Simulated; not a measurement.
# SnTe: tensor shear ε_yz = −0.71 %

Consider SnTe in the rock salt structure (space group Fm-3m, No. 225; a = 6.370 Å). Axes: x, y, z lie along the cube axes.

One thing is altered: tensor shear ε_yz = −0.71 % (engineering shear γ = -0.0142); the atoms relax in the strained cell.

Level of theory: r2SCAN, PAW, cutoff 500 eV, no spin-orbit coupling. Γ-centred 9×9×9 mesh, Fermi–Dirac width 0.05 eV.

```tsv
quantity	base	changed	shift
volume per atom	32.31 Å³	32.31 Å³	0.00 Å³
space group	Fm-3m (No. 225)	Immm (No. 71)	–
shortest interatomic distance	3.185 Å	3.185 Å	0.000 Å
energy relative to the base (free energy F)	0 meV/atom	+0.4 meV/atom	+0.4 meV/atom
pressure (mean of the normal stresses, compression positive)	0.0 GPa	0.0 GPa	0.0 GPa
band gap	0.13 eV	zero	–
valley order (the lowest conduction-band minima on the path, energy above the VBM, named in the base's zone)	L along ⟨111⟩ 0.13 eV; a point along ⟨110⟩, about 0.6 Å⁻¹ from Γ 0.63 eV; a point along ⟨100⟩, about 0.3 Å⁻¹ from Γ 1.00 eV	L along [1-1-1] 0.04 eV; L along [1-11] 0.12 eV; a point along [011], about 0.6 Å⁻¹ from Γ 0.53 eV; a point along [01-1], about 0.6 Å⁻¹ from Γ 0.64 eV	–
stress (xx, yy, zz, yz, xz, xy; compression positive) (rough)	–	(0.0, 0.0, 0.0, 0.3, 0.0, 0.0) GPa	–
```

Final structure:

```yaml
crystal:
  lattice:
    - [0.00000, 3.16249, 3.16249]
    - [3.18510, -0.02261, 3.18510]
    - [3.18510, 3.18510, -0.02261]
  atoms:
    - { symbol: Te, position: [0.00000, 0.00000, 0.00000] }
    - { symbol: Sn, position: [0.50000, 0.50000, 0.50000] }
```

Without a gap, meshes like the base's 9×9×9 leave anisotropic stresses uncertain by several tenths of a GPa, and small strain energies with them. With Te present, leaving out spin-orbit coupling can change the band edges. Whether these cells are dynamically stable was not tested. All final runs are without spin polarisation. Gaps under 0.05 eV, about the width of the smearing, are given as zero. A zero or small gap of SnTe can be the functional's error rather than a property of the material.
